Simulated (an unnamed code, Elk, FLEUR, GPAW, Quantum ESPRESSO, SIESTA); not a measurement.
**AlNi3 (Pm-3m, 4 atoms in the cell) computed with different codes at matched settings**

Self-consistent single point.

```xyz
4
Lattice="3.5259 0.0000 0.0000 0.0000 3.5259 0.0000 0.0000 0.0000 3.5259" Properties=species:S:1:pos:R:3 pbc="T T T"
Al     0.0000     0.0000     0.0000
Ni     0.0000     1.7629     1.7629
Ni     1.7629     0.0000     1.7629
Ni     1.7629     1.7629     0.0000
```
Moments meant for the start (each program seeds them in its own way; μB, in the order of the atoms Al Ni Ni Ni): 0.0 2.0 2.0 2.0.

All programs got the same cell, k-point mesh and kind of occupations, and the same starting moments (in the unnamed code's words: kpoints.mp_grid.grid = 8 8 8; magnetization.spin_polarized = true; scf.occupations.method = fermi_dirac; scf.occupations.width = 0.1 eV); potentials, basis and cutoffs are each program's usual ones.

```csv
code,model,pressure (GPa),size of the net moment (μB/atom),k-points,cutoff
Elk,"PBE, all-electron FP-LAPW, Elk's shipped species files, LAPW+lo basis",–,0.03,35,rgkmax 8
Quantum ESPRESSO,"PBE, PSlibrary PAW (PBE) pseudopotentials",6.37,0.06,35,50 Ry
SIESTA,"GGA PBE, numerical atomic orbitals TZP, PseudoDojo PBE standard norm-conserving potentials (rewritten from UPF to PSML)",4.57,0.09,296,grid 400 Ry
GPAW,"PBE, GPAW PAW datasets PBE (gpaw-data 1.0.1)",8.50,0.07,35,850 eV
unnamed code,"PBE, PAW files",6.74,0.06,35,420 eV
FLEUR,"PBE, all-electron FLAPW (FLEUR), scalar-relativistic valence",–,0.05,35,Kmax 4.6 1/bohr
```

A dash marks a value that a program does not give, or that is left out as unsure.

The spread over the programs that give each value: pressure within 3.93 GPa; size of the net moment within 0.06 μB/atom. Elk's moment is not converged: it was still falling when the run met its energy and potential thresholds (from 0.123 to 0.116 μB per cell in the last step), so the spread in the moment is not purely a difference between methods.

The starting cell comes from a database of computed structures (which also holds hypothetical and non-ambient phases and stackings), without a prior relaxation at this level. Its lattice was rescaled by a random factor within 2.5 % of one. On the unnamed code's run: The moments shrank to a small part of their start, a low-spin state that need not be the lowest. Such a weak itinerant moment also depends on the smearing width and the k-point mesh, which were not varied here. The program warned that a starting moment was not kept. In the base run, with a pressure of about 7 GPa the cell is away from its equilibrium volume at this level.

**Question.** Why do the programs differ, and what cannot be compared?

**Answer.** Differences of this kind can come from the potentials, where these differ, and from what each basis and cutoff leave unconverged. The valence holds different numbers of electrons (Quantum ESPRESSO 33, SIESTA 57, GPAW 51, the unnamed code 57, FLEUR 51). The zero of total energies and Fermi levels follows the potentials and each program's conventions, so they are not compared here. SIESTA uses small atom-centred bases, whose incompleteness enters pressures, forces and empty levels differently from a plane-wave cutoff. Elk and FLEUR treat all electrons, but the usual bases taken here (sphere radii, linearisation, local orbitals, empty states) were not tested for convergence, so the values are no reference for the others. The unnamed code's pressure is given at a fixed set of plane waves, as the other plane-wave codes print theirs; with its correction for the finite basis it is 6.83 GPa. Site moments depend on each program's spheres or projections; the total moment of the cell does not. The programs reduce the same mesh by symmetry to different extents, which changes the work and not the result. In the pressure, SIESTA (by 2.17) and GPAW (by 1.76) lie more than 1 GPa from the median of the plane-wave programs.

Left out of this page: ABINIT (with a known weakness of the program).

Keys are those of the unnamed code.
